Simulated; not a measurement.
# 4 layers of HfS2, started at antiparallel, shifted by (1/3,2/3) (HfS2 octahedral (1T); facing atoms over hollows or bridges)

Methods: PBE+D3(BJ) (plane waves to 420 eV, PAW); PBE+D3(BJ) with spin-orbit coupling (plane waves to 420 eV, PAW). Geometries and values that name no level are of the first. Values not marked SOC have no spin–orbit coupling; PBE gaps are too small against experiment. Its k-point mesh 9×9×1, Fermi–Dirac width 0.01 eV. A dipole correction is on.

* **gap between facing atomic planes**: 2.95, 2.94, 2.95 Å
* **step of the vacuum level across the stack (top less bottom)**: -0.13 eV
* **PBE gap over the mesh and listed points off it**: 1.06 eV, indirect (lowest direct gap 1.90 eV)
* **valence and conduction edges under the vacuum level of the lower face**: 6.35 and 5.29 eV
* **PBE+SOC gap at the same geometry**: 1.00 eV

```xyz
12
Lattice="3.6177 0.0000 0.0000 -1.8089 3.1330 0.0000 0.0000 0.0000 38.9000" Properties=species:S:1:pos:R:3 pbc="T T T"
S      1.8089     1.0443     9.2270
Hf     0.0000     0.0000    10.6823
S      0.0000     2.0887    12.1336
S      1.8089     1.0443    15.0809
Hf     0.0000     2.0887    16.5317
S      0.0000     0.0000    17.9821
S      1.8089     1.0443    20.9179
Hf     0.0000     0.0000    22.3687
S      0.0000     2.0887    23.8191
S      1.8089     1.0443    26.7664
Hf     0.0000     2.0887    28.2177
S      0.0000     0.0000    29.6726
```
